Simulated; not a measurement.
Base system: Ce in the fcc (Cu type) structure (space group Fm-3m, No. 225; relaxed with 0.1 eV smearing).

```
CELL_PARAMETERS angstrom
      0.00000     2.37538     2.37538
      2.37538     0.00000     2.37538
      2.37538     2.37538     0.00000
ATOMIC_POSITIONS crystal
  Ce 0.00000 0.00000 0.00000
```

Cartesian axes are those of the cell as printed.

The values are results of PBE, scalar-relativistic without spin-orbit coupling, earlier PAW set, not measurements.

For the base:

| Property | Value |
|---|---|
| Pressure | 0.0 GPa |
| Shortest interatomic distance | 3.359 Å |

Modification: the cell is stretched by 1.17 % along y with no lateral relaxation; the atoms relax in the strained cell.

Task: What happens to the energy relative to the base?

Result: The energy increases by 0.6 meV/atom.

Task: Estimate the effect on the pressure.

Result: The pressure (mean of the normal stresses, compression positive) goes from zero to -0.4 GPa.

Task: How does this affect the shortest interatomic distance?

Result: The shortest interatomic distance is still 3.359 Å.

The 4f electrons are in the valence with no U and their state was not checked, so volumes and moments can be off. Stability against distortions was not tested. Seeded moments were not kept for the base. The final runs are not spin-polarised.
